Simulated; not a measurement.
**Sn interstitial in beta tin**

Level of theory: PBE, PAW (plane waves to 420 eV). Cell and caveats: 32-site cell; 5×5×3 Γ-centred k-points; start: void with 5Sn nearest; no spin–orbit coupling; not converged in cell size; the relaxation kept the symmetry of the starting site; relaxed from one start, so a lower configuration may exist.

Neighbours after relaxation, in Å: of the Sn atom: Sn 2.96, Sn 2.96, Sn 2.97, Sn 2.97, Sn 3.23, Sn 3.23, Sn 3.26.

Formation energies E_f are those of the neutral cell. Chemical conditions: host crystal and elements as references (Δμ(Sn) = 0.00 eV; only phases computed here count, gases as isolated molecules at 0 K). Reference phases: Sn: beta tin.

The name describes the start; the neighbours show where the atoms ended.

```
charge         moment (μB)  largest move off a lattice site (Å)  E_f, host crystal and elements as references (eV)
------  ------------------  -----------------------------------  -------------------------------------------------
0       not spin-polarised                                 0.97                                               1.29
```
